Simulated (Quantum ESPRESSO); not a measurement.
Worked example: self-consistent single point of La2W3O12 (C2/c, 34 atoms in the cell) in Quantum ESPRESSO.

Computed with PBEsol, GBRV 1.5 ultrasoft (PBESOL) pseudopotentials (plane waves; Quantum ESPRESSO 7.5).

The change in words: lattice scaled by 1.03; ecutwfc: 40 Ry → 24 Ry; ecutrho: 320 Ry → 192 Ry. Reference geometry:
```yaml
crystal:
  lattice:
    - [3.96118, -5.91878, 0.00000]
    - [3.96118, 5.91878, 0.00000]
    - [-3.91066, 0.00000, 11.03490]
  atoms:
    - { symbol: La, position: [0.30773, 0.05497, 0.59633] }
    - { symbol: La, position: [0.69227, 0.94503, 0.40367] }
    - { symbol: La, position: [0.94503, 0.69227, 0.90367] }
    - { symbol: La, position: [0.05497, 0.30773, 0.09633] }
    - { symbol: W, position: [0.49333, 0.20071, 0.95466] }
    - { symbol: W, position: [0.50667, 0.79929, 0.04534] }
    - { symbol: W, position: [0.79929, 0.50667, 0.54534] }
    - { symbol: W, position: [0.20071, 0.49333, 0.45466] }
    - { symbol: W, position: [0.88235, 0.11765, 0.75000] }
    - { symbol: W, position: [0.11765, 0.88235, 0.25000] }
    - { symbol: O, position: [0.09519, 0.67055, 0.57222] }
    - { symbol: O, position: [0.90481, 0.32945, 0.42778] }
    - { symbol: O, position: [0.32945, 0.90481, 0.92778] }
    - { symbol: O, position: [0.67055, 0.09519, 0.07222] }
    - { symbol: O, position: [0.62858, 0.23054, 0.53777] }
    - { symbol: O, position: [0.37142, 0.76946, 0.46223] }
    - { symbol: O, position: [0.76946, 0.37142, 0.96223] }
    - { symbol: O, position: [0.23054, 0.62858, 0.03777] }
    - { symbol: O, position: [0.35660, 0.20138, 0.80973] }
    - { symbol: O, position: [0.64340, 0.79862, 0.19027] }
    - { symbol: O, position: [0.79862, 0.64340, 0.69027] }
    - { symbol: O, position: [0.20138, 0.35660, 0.30973] }
    - { symbol: O, position: [0.60396, 0.01334, 0.72014] }
    - { symbol: O, position: [0.39604, 0.98666, 0.27986] }
    - { symbol: O, position: [0.98666, 0.39604, 0.77986] }
    - { symbol: O, position: [0.01334, 0.60396, 0.22014] }
    - { symbol: O, position: [0.32606, 0.40186, 0.56041] }
    - { symbol: O, position: [0.67394, 0.59814, 0.43959] }
    - { symbol: O, position: [0.59814, 0.67394, 0.93959] }
    - { symbol: O, position: [0.40186, 0.32606, 0.06041] }
    - { symbol: O, position: [0.94704, 0.02736, 0.61347] }
    - { symbol: O, position: [0.05296, 0.97264, 0.38653] }
    - { symbol: O, position: [0.97264, 0.05296, 0.88653] }
    - { symbol: O, position: [0.02736, 0.94704, 0.11347] }
```

Reference input (self-consistent single point, DFT, PBEsol, plane waves, GBRV 1.5 ultrasoft (PBESOL) pseudopotentials): ecutwfc = 40 Ry; ecutrho = 320 Ry; occupations = smearing; smearing = gauss; degauss = 0.00147 Ry; potentials = {La: la_pbesol_v1.uspp.F.UPF, W: w_pbesol_v1.2.uspp.F.UPF, O: o_pbesol_v1.2.uspp.F.UPF}; K_POINTS = automatic 2 2 2 1 1 1; conv_thr = 1e-10 Ry; mixing_beta = 0.3. This run's input differs from it in these lines:

```diff
@@ -11,7 +11,7 @@
   ibrav = 0,
-  celldm(1) = 13.4586451782,
+  celldm(1) = 13.8624057132,
   nat = 34,
   ntyp = 3,
-  ecutwfc = 40,
-  ecutrho = 320,
+  ecutwfc = 24,
+  ecutrho = 192,
   occupations = 'smearing',
@@ -29,5 +29,5 @@
 CELL_PARAMETERS {alat}
-   0.5561893251    -0.8310556146     0.0000000000
-   0.5561893251     0.8310556146     0.0000000000
-  -0.5490944163     0.0000000000     1.5494087492
+   0.5561893392    -0.8310556052     0.0000000000
+   0.5561893392     0.8310556052     0.0000000000
+  -0.5490944172     0.0000000000     1.5494086092
 ATOMIC_POSITIONS {crystal}
```

Output, abridged:

```
     Self-consistent Calculation

     iteration #  1     ecut=    24.00 Ry     beta= 0.30

---- Real-time Memory Report at c_bands before calling an iterative solver
          1574 MiB given to the printing process from OS
           241 MiB allocation reported by mallinfo(arena+hblkhd)
------------------

     negative rho (up, down):  6.757E-01 0.000E+00

     total energy              =   -2134.42136147 Ry
     estimated scf accuracy    <      13.98416071 Ry

     iteration #  2     ecut=    24.00 Ry     beta= 0.30

---- Real-time Memory Report at c_bands before calling an iterative solver
   [... lines left out ...]
          1789 MiB given to the printing process from OS
           321 MiB allocation reported by mallinfo(arena+hblkhd)
------------------

     negative rho (up, down):  6.249E-01 0.000E+00

     total energy              =   -2137.61211514 Ry
     estimated scf accuracy    <          3.9E-10 Ry

     iteration # 19     ecut=    24.00 Ry     beta= 0.30

---- Real-time Memory Report at c_bands before calling an iterative solver
          1789 MiB given to the printing process from OS
           321 MiB allocation reported by mallinfo(arena+hblkhd)
------------------

     negative rho (up, down):  6.249E-01 0.000E+00
     End of self-consistent calculation

   [... 18 lines left out ...]

   [... 18 lines left out ...]

   [... 18 lines left out ...]

   [... 18 lines left out ...]

   [... 18 lines left out ...]

   [... 18 lines left out ...]

     the Fermi energy is     5.3450 ev

!    total energy              =   -2137.61211515 Ry
     estimated scf accuracy    <          3.0E-11 Ry
     smearing contrib. (-TS)   =      -0.00000000 Ry
     internal energy E=F+TS    =   -2137.61211515 Ry

     convergence has been achieved in  19 iterations

     negative rho (up, down):  6.249E-01 0.000E+00

     Forces acting on atoms (cartesian axes, Ry/au):

     atom    1 type  1   force =    -0.00031110   -0.00751906   -0.00307779
     atom    2 type  1   force =     0.00031110    0.00751906    0.00307779
   [... lines left out ...]
     Total force =     0.353025     Total SCF correction =     0.000014
   [... lines left out ...]

     negative rho (up, down):  6.249E-01 0.000E+00
          total   stress  (Ry/bohr**3)                   (kbar)     P=     -485.03
  -0.00331718   0.00000000   0.00002242         -487.97        0.00        3.30
   0.00000000  -0.00326830   0.00000000            0.00     -480.78        0.00
   0.00002242   0.00000000  -0.00330604            3.30        0.00     -486.33

   JOB DONE.
```

The run converged in 19 iterations. Against the reference run the free energy goes up by 793 meV/atom, the pressure goes from -1.60 to -48.50 GPa, the largest force goes from 0.197 to 2.226 eV/Å and the gap on the mesh goes from 3.947 to 3.578 eV. The full log also holds: “c_bands:  3 eigenvalues not converged”. The full log also holds: “c_bands:  2 eigenvalues not converged”.

The starting cell comes from a database of computed structures (which also holds hypothetical and non-ambient phases and stackings), without a prior relaxation at this level. For this run, on top of that: lattice scaled by 1.03, and both cutoffs lowered. Spin-orbit coupling is off. A cutoff of 24 Ry is too low for these potentials, so the energy, pressure, forces and gap mix the effect of the stretched lattice with the error of an incomplete basis (for the pressure, Pulay stress). They aren't properties of the stretched crystal, and the two effects can't be told apart from these two runs. The shifted mesh does not hold Γ, so a gap read on it misses any band edge there.

Cost on one core of a shared machine: roughly 10 min.
